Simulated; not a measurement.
Hf: response to strain

Start from Hf in the hcp (Mg type) structure (space group P6_3/mmc, No. 194; a = 3.1983 Å, c = 5.0488 Å; relaxed with 0.1 eV smearing). Axes: x lies along a and z along c of the hexagonal cell.

Strains are applied to the cell and any free atomic positions relax.

Level of theory: Kohn–Sham DFT with the r2SCAN functional, run with PAW and 500 eV plane waves, spin-orbit coupling left out.

Candidates:
(a) tensor shear ε_xz = +1.71 %
(b) tensor shear ε_xz = +0.57 %
(c) tensor shear ε_xz = +1.14 %

Notes on the quantities. energy relative to the base: free energy F.

**Question.** Order them by energy relative to the base, lowest first.

**Answer.** (b) tensor shear ε_xz = +0.57 % (+0.5 meV/atom), (c) tensor shear ε_xz = +1.14 % (+2.1 meV/atom), (a) tensor shear ε_xz = +1.71 % (+4.8 meV/atom)

No phonon test of stability was made. All final runs are without spin polarisation.
